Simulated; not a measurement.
Band offset of AlAs/InP (001) on InP by the potential line-up, from a (001) superlattice of 6 double layers of AlAs and 6 of InP (both in the zinc blende type), in-plane lattice that of InP; the last plane of InP is replaced by that of AlAs, so both interfaces are alike; the cell holds Al6As7In6P5. Offsets are the edge of InP less that of AlAs.

Values marked by level come from PBE (plane waves to 420 eV, PAW); HSE06 (plane waves to 420 eV, PAW). Geometries and values that name no level are of the first. Spin–orbit coupling is left out; PBE gaps are too small against experiment. Its k-point mesh 6×6×1, Fermi–Dirac width 0.01 eV. HSE06 ran on meshes of its own (5×5×4); its edges and gaps are taken over the mesh and over extra points off it, mostly where PBE has its edges. The bulk edges of AlAs are those of a crystal stretched in plane to the lattice of InP and relaxed along [001], not of unstrained AlAs.

```csv
quantity (eV),AlAs,InP
valence edge over the bulk's mean potential (HSE06),0.651,2.807
conduction edge over the same (HSE06),2.375,3.991
```

In the superlattice the mean electrostatic potential energy in InP lies -2.199 eV against that in AlAs (PBE).

Work out the offsets.

Valence: 2.807 − (0.651) + (-2.199) = -0.04 eV. Conduction: 3.991 − (2.375) + (-2.199) = -0.58 eV.
